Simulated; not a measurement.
Cell and atoms of amorphous carbon (C80):

```
CELL_PARAMETERS angstrom
      9.10776    -0.37550     0.11202
     -0.37550     8.97372     0.17370
      0.11202     0.17370     8.87005
ATOMIC_POSITIONS crystal
  C  0.56808 0.27457 0.39429
  C  0.55104 0.53305 0.35073
  C  0.70788 0.32734 0.77936
  C  0.89589 0.83452 0.64519
  C  0.03048 0.28697 0.47131
  C  0.26373 0.70926 0.35686
  C  0.90730 0.38453 0.53038
  C  0.20508 0.50944 0.79152
  C  0.55935 0.64244 0.23294
  C  0.79148 0.46544 0.46324
  C  0.60581 0.07201 0.86995
  C  0.50032 0.16490 0.67408
  C  0.68912 0.56917 0.87248
  C  0.46036 0.01633 0.80476
  C  0.98040 0.23827 0.19321
  C  0.19664 0.36754 0.22133
  C  0.90421 0.76059 0.24534
  C  0.84448 0.15335 0.19457
  C  0.36765 0.57334 0.74184
  C  0.26757 0.87057 0.37220
  C  0.14346 0.70676 0.12603
  C  0.88077 0.67265 0.63394
  C  0.26048 0.24816 0.63342
  C  0.07598 0.93837 0.04197
  C  0.08018 0.62674 0.01457
  C  0.44943 0.25891 0.26514
  C  0.41295 0.71230 0.84176
  C  0.04023 0.06227 0.64103
  C  0.40382 0.29635 0.69130
  C  0.68145 0.65655 0.12687
  C  0.77750 0.06656 0.31445
  C  0.44010 0.14111 0.16252
  C  0.86094 0.88387 0.49593
  C  0.07101 0.95071 0.88094
  C  0.97310 0.12543 0.51618
  C  0.39286 0.48620 0.37830
  C  0.95140 0.42312 0.69413
  C  0.42635 0.84779 0.75788
  C  0.27809 0.68762 0.19542
  C  0.90387 0.24838 0.94524
  C  0.07167 0.29934 0.30318
  C  0.05273 0.82930 0.18764
  C  0.38729 0.91206 0.46982
  C  0.61560 0.63970 0.98460
  C  0.15819 0.34203 0.57181
  C  0.31783 0.60375 0.45011
  C  0.65925 0.07719 0.01874
  C  0.83652 0.67298 0.13619
  C  0.18497 0.10922 0.68437
  C  0.46794 0.67659 0.98929
  C  0.38907 0.81167 0.60272
  C  0.42251 0.67385 0.14021
  C  0.62157 0.45226 0.78112
  C  0.32391 0.09306 0.05842
  C  0.46477 0.43625 0.73749
  C  0.16337 0.37731 0.05772
  C  0.62113 0.02358 0.29855
  C  0.91022 0.56780 0.73866
  C  0.56676 0.05091 0.15679
  C  0.86423 0.32045 0.81198
  C  0.79328 0.15598 0.04438
  C  0.86476 0.03442 0.44419
  C  0.33527 0.05888 0.90545
  C  0.19027 0.02087 0.12362
  C  0.51571 0.01869 0.43305
  C  0.53925 0.15133 0.50668
  C  0.35815 0.65729 0.59292
  C  0.16053 0.50786 0.95221
  C  0.34418 0.37206 0.28604
  C  0.98132 0.93568 0.73600
  C  0.63157 0.18755 0.76644
  C  0.83548 0.62557 0.48766
  C  0.02987 0.28097 0.04146
  C  0.65075 0.42214 0.40181
  C  0.84591 0.76037 0.39628
  C  0.20261 0.03780 0.82663
  C  0.92193 0.63348 0.00577
  C  0.11914 0.44060 0.68507
  C  0.17260 0.93447 0.26292
  C  0.84540 0.58177 0.88524
```

Computed with PBE-D3(BJ), scalar-relativistic without spin-orbit coupling (plane waves to 420 eV, PAW). Neutral PBE cell, which sets geometry, pressure and energy: sampling: a 2×2×2 Γ-centred mesh; Fermi-Dirac width 0.05 eV; no spin polarisation.

The cell was made by melting and quenching with the CHGNet potential and then relaxed with DFT. The hot cell started wider than the set density and was brought back towards it in steps. It is the lowest in DFT energy of 2 quenches. It is a model cell: composition and starting density were chosen by hand, and all elements were melted together. The geometry includes D3(BJ) dispersion. Its density started from a set value of 2.96 and ended at 2.21 g/cm³. Cooling (nominally 250 K/ps over its main leg) ran many orders faster than in experiment, which tends to leave more defects and strain. Values belong to this one cell and scatter from quench to quench. Volume and shape were free in the relaxation.

Give the pressure, the energy against reference phases and the spacing of the highest filled and lowest empty levels.


The pressure on a 2×2×2 Γ-centred mesh is 0.00 GPa. The largest force and stress component on that mesh (the relaxation ran on one k-point at (1/4, 1/4, 1/4)) comes out as 0.28 eV/Å and 0.3 GPa and the energy relative to graphite (lowest mix at this level among the phases computed, not always the ambient ones) comes out as 0.659 eV/atom. The gap on a 2×2×2 Γ-centred mesh (PBE) is within the smearing (under twice its width).

At PBE and the zone centre, how localised are the states just below and above the Fermi level (participation number: the atoms over which a state spreads)?

The highest filled state is spread over 39.0 atoms' worth, largest on C56, with weights by element (charge in smoothed Voronoi cells) C 1.00. The lowest empty state is spread over 26.9 atoms' worth, largest on C68, with weights by element (charge in smoothed Voronoi cells) C 1.00.

The levels at the Fermi energy are partly filled. A closed spacing in one fast-quenched cell at PBE doesn't show the material to be a metal.

Neighbours within C-C 1.80 Å count as bonded.
